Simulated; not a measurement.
Crystal: LiI (Fm-3m, rock salt, 2 atoms a cell, 26.6 Å³ an atom); planes in its conventional cell.

All values below come from r2SCAN (plane waves, PAW).

No gap correction and no spin-orbit coupling; mid-gap values are interpolated between computed energies.

| plane | area of the cell (Å²) | mid-gap κ (1/Å) | largest κ in the gap (1/Å) |
|---|---|---|---|
| (111) | 15.4 | 0.29 | 0.29 |
| (001) | 17.8 | (withheld) | (withheld) |
| (110) | 25.2 | 0.29 | 0.29 |

**Question.** The slowest decay depends on the direction. Supply the withheld values.

**Answer.** 
- (001), mid-gap κ (1/Å): 0.33
- (001), largest κ in the gap (1/Å): 0.34
